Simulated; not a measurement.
Consider interstitial H in rutile GeO2, charge state +1. Computed with PBE, PAW (plane waves to 420 eV).

Cell of 72 host sites held at the relaxed PBE lattice; one k-point at (0.250, 0.250, 0.250); Fermi-Dirac width 0.01 eV, spin-restricted; finite-size errors left in. No zero-point or tunnelling terms. The charge state is imposed; whether it is stable for some Fermi level was not computed. Sites that were not tried may lie lower.

Barriers: single points on a 2×2×2 k-point mesh shifted by half a step at the bands' geometries.

A. H moves alone to another site; the atom moves 1.59 Å along (-0.06, 0.13, -0.50) of the unit cell; the moving atom starts with neighbours O at 1.00, O at 1.97, 2 O at 2.17 Å and ends with O at 1.00, O at 1.97, 2 O at 2.17 Å; saddle order not checked.
B. H moves alone to another site (a rearrangement that moves the defect's centre by under 1 Å); the atom moves 0.92 Å along (0.07, 0.19, 0.00) of the unit cell; the moving atom starts with neighbours O at 1.00, O at 1.97, 2 O at 2.17 Å and ends with O at 1.00, O at 1.97, 2 O at 2.17 Å; saddle order not checked, on a symmetry element.

A band can be held on a symmetry element, so unchecked saddle points there may be too high.

Put the candidates in order of forward barrier, lowest first, for PBE, PAW.

B (0.34 eV), A (0.63 eV)
